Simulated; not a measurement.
Consider the following.

```
OsSi
1.0
    2.93421     0.00000     0.00000
    0.00000     2.93421     0.00000
    0.00000     0.00000     2.93421
Si Os
1 1
Direct
  0.50000   0.50000   0.50000
  0.00000   0.00000   0.00000
```

The numbers are results of PBEsol with spin-orbit coupling, DFPT electron-phonon coupling, linearised Boltzmann equation (plane waves, PAW), not measurements. Condition of this run: spin-orbit coupling switched on. How the cell was made: relaxed with this functional, without spin-orbit coupling.

Question: Predict the intrinsic resistivity at 300 K.

Answer: 6.4 μΩ·cm.

A metal at this level (no band gap). Only scattering by harmonic phonons is included (no impurities, grain boundaries, electron-electron scattering or thermal expansion). Phonons are Fourier-interpolated between the q points, which in tests on eleven metals of one or two atoms moved the resistivity by up to 6 %. Halving the electron mesh (20x20x20) moves the resistivity by up to 3 % at 300 K. Smearing 0.20 eV; phonons on a 5x5x5 q mesh, which this run doesn't test.

Computed structure, not matched to a measured one here, so possibly hypothetical: OsSi (Pm-3m).
